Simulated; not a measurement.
Start of a relaxation of NbC (rock salt start, 32-atom cell) (held in this type by symmetry, stable or not):

```xyz
32
Lattice="-4.5100 4.5100 4.5100 4.5100 -4.5100 4.5100 4.5100 4.5100 -4.5100" Properties=species:S:1:pos:R:3 pbc="T T T"
Nb     4.5100     2.2550    -2.2550
Nb     4.5100     0.0000     0.0000
Nb     4.5100    -2.2550     2.2550
Nb     2.2550     4.5100    -2.2550
Nb     0.0000     0.0000     0.0000
Nb     2.2550     2.2550     0.0000
Nb     2.2550     0.0000     2.2550
Nb     4.5100     2.2550     2.2550
Nb     2.2550    -2.2550     4.5100
Nb     0.0000     4.5100     0.0000
Nb     0.0000     2.2550     2.2550
Nb     2.2550     4.5100     2.2550
Nb     0.0000     0.0000     4.5100
Nb     2.2550     2.2550     4.5100
Nb    -2.2550     4.5100     2.2550
Nb    -2.2550     2.2550     4.5100
C      2.2550     0.0000     4.5100
C     -2.2550     2.2550     2.2550
C      2.2550     4.5100     0.0000
C      0.0000     2.2550     4.5100
C      2.2550     2.2550     2.2550
C      0.0000     0.0000     6.7650
C      0.0000     6.7650     0.0000
C      2.2550     0.0000     0.0000
C      0.0000     4.5100     2.2550
C      2.2550    -2.2550     2.2550
C      6.7650     0.0000     0.0000
C      0.0000     2.2550     0.0000
C      2.2550     2.2550    -2.2550
C      0.0000     0.0000     2.2550
C      4.5100     2.2550     0.0000
C      4.5100     0.0000     2.2550
```

These are PBE (plane waves to 420 eV, PAW) values and carry that method's errors. Spin–orbit coupling is left out; the runs are not spin-polarised. Its k-point mesh 4×4×4, Fermi–Dirac width 0.05 eV.

Held fixed: nothing of the cell; free forces relaxed under 0.03 eV/Å.

### Question
What does it relax into, and how much energy is released?

### Answer
The energy falls by 0.095 eV, and the end has space group Fm-3m, which the start had and the run cannot lower.

```xyz
32
Lattice="-4.4853 4.4853 4.4853 4.4853 -4.4853 4.4853 4.4853 4.4853 -4.4853" Properties=species:S:1:pos:R:3 pbc="T T T"
Nb     4.4853     2.2426    -2.2426
Nb     4.4853     0.0000     0.0000
Nb     4.4853    -2.2426     2.2426
Nb     2.2426     4.4853    -2.2426
Nb     0.0000     0.0000     0.0000
Nb     2.2426     2.2426     0.0000
Nb     2.2426     0.0000     2.2426
Nb     4.4853     2.2426     2.2426
Nb     2.2426    -2.2426     4.4853
Nb     0.0000     4.4853     0.0000
Nb     0.0000     2.2426     2.2426
Nb     2.2426     4.4853     2.2426
Nb     0.0000     0.0000     4.4853
Nb     2.2426     2.2426     4.4853
Nb    -2.2426     4.4853     2.2426
Nb    -2.2426     2.2426     4.4853
C      2.2426     0.0000     4.4853
C     -2.2426     2.2426     2.2426
C      2.2426     4.4853     0.0000
C      0.0000     2.2426     4.4853
C      2.2426     2.2426     2.2426
C      0.0000     0.0000     6.7279
C      0.0000     6.7279     0.0000
C      2.2426     0.0000     0.0000
C      0.0000     4.4853     2.2426
C      2.2426    -2.2426     2.2426
C      6.7279     0.0000     0.0000
C      0.0000     2.2426     0.0000
C      2.2426     2.2426    -2.2426
C      0.0000     0.0000     2.2426
C      4.4853     2.2426     0.0000
C      4.4853     0.0000     2.2426
```
